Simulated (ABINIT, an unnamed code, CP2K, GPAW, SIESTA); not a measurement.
**Code comparison for a sheet of SnO (4 atoms in the cell)**

Band-structure calculation.

```
SnO
1.0
    3.67902     0.00000     0.00000
    0.00000     3.67902     0.00000
    0.00000     0.00000    16.22535
Sn O
2 2
Direct
  0.50000   0.00000   0.56858
  0.00000   0.50000   0.43142
  0.00000   0.00000   0.50000
  0.50000   0.50000   0.50000
```

Shared settings, as the unnamed code writes them: kpoints.mp_grid.grid = 5 5 1; scf.occupations.method = gaussian; scf.occupations.width = 0.05 eV. Potentials and cutoffs stand in the table.

```tsv
code	model	gap along the path (eV)	smallest direct gap (eV)	cutoff
CP2K	PBE, GPW, DZVP-MOLOPT-SR-GTH basis, GTH-PBE potentials (GTH_POTENTIALS)	3.12	3.27	grid 450 Ry
ABINIT	PBE, PAW (JTH v2.0 PBE PAW)	3.10	3.22	48 Ry
GPAW	PBE, GPAW PAW datasets PBE (gpaw-data 1.0.1)	3.09	3.22	900 eV
unnamed code	PBE, PAW files	3.14	3.31	default
SIESTA	GGA PBE, numerical atomic orbitals DZP, PseudoDojo PBE standard norm-conserving potentials (rewritten from UPF to PSML)	3.00	3.08	grid 400 Ry
```

The spread over the programs that give each value: gap along the path within 0.14 eV; smallest direct gap within 0.23 eV.

CP2K and SIESTA use small atom-centred bases, whose incompleteness enters pressures, forces and empty levels differently from a plane-wave cutoff.

The starting cell was generated: these elements placed on a structure prototype, without a prior relaxation; it need not be a known phase or ordering of this composition. Its lattice was rescaled in the plane by a random factor within 2.5 % of one.

Left out of this page: Quantum ESPRESSO (not drawn, or without a comparable value).

Keys are those of the unnamed code.
